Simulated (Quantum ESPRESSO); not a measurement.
## Predicting one run from its neighbours: the energy against the cutoff, BN (P3m1, 4 atoms in the cell)

```xyz
4
Lattice="2.4915 0.0000 0.0000 -1.2457 2.1577 0.0000 0.0000 0.0000 6.6267" Properties=species:S:1:pos:R:3 pbc="T T T"
B      0.0000     1.4385     1.7067
B      1.2457     0.7192     4.9700
N      1.2457     0.7192     1.6567
N      0.0000     1.4385     4.9700
```

Computed with PBE, SSSP 1.1.2 efficiency (PBE) pseudopotentials (plane waves; Quantum ESPRESSO 7.5).

Base settings: ecutwfc = 45 Ry; ecutrho = 360 Ry; occupations = smearing; smearing = fermi-dirac; degauss = 0.000734986 Ry; potentials = {B: b_pbe_v1.4.uspp.F.UPF, N: N.pbe-n-radius_5.UPF}; K_POINTS = automatic 4 4 2 0 0 0; conv_thr = 1e-10 Ry.

The last step of the ladder, which sets the zero, is ecutwfc = 108 Ry.

The starting cell has typed, rounded lattice constants, without a prior relaxation at this level. Its lattice was rescaled by up to half a per cent. One atom was moved a little off its site on purpose. A gap is left out here, as mesh or smearing make it unsure.

An empirical form for the window shown: the miss falls exponentially with the largest wave vector, which goes as √cutoff: ln(ΔF) = a + b·√cutoff.

| ecutwfc | √cutoff (√Ry) | F less the last step's (meV/atom) | ln of it |
|---|---|---|---|
| 22 Ry | 4.690 | 727.57 | 6.590 |
| 25 Ry | 5.000 | ? | ? |
| 27 Ry | 5.196 | 237.37 | 5.470 |
| 31 Ry | 5.568 | 90.37 | 4.504 |
| 36 Ry | 6.000 | 24.30 | 3.190 |

### Question
Fit the line to the 4 rows given and predict the withheld one.

### Answer
Means: x̄ = 5.3635, ȳ = 4.9385. Σ(x − x̄)(y − ȳ) = -2.403 and Σ(x − x̄)² = 0.9286, so b = -2.588 and a = ȳ − b·x̄ = 18.819; ΔF halves for each 0.27 in √cutoff. The largest residual of the fitted rows is 0.10. At x = 5.000 the line gives 5.879, that is 357 meV/atom. The run gave 379.91 meV/atom, a miss of 22.91 meV/atom (6 %). The table is a window of a longer ladder. The rows were chosen because the form fits them, the withheld one included, so this shows the method and is no test of the form.

Left out of this page: 10 runs of the series outside the window shown, repeating another row's setting, or not comparable.
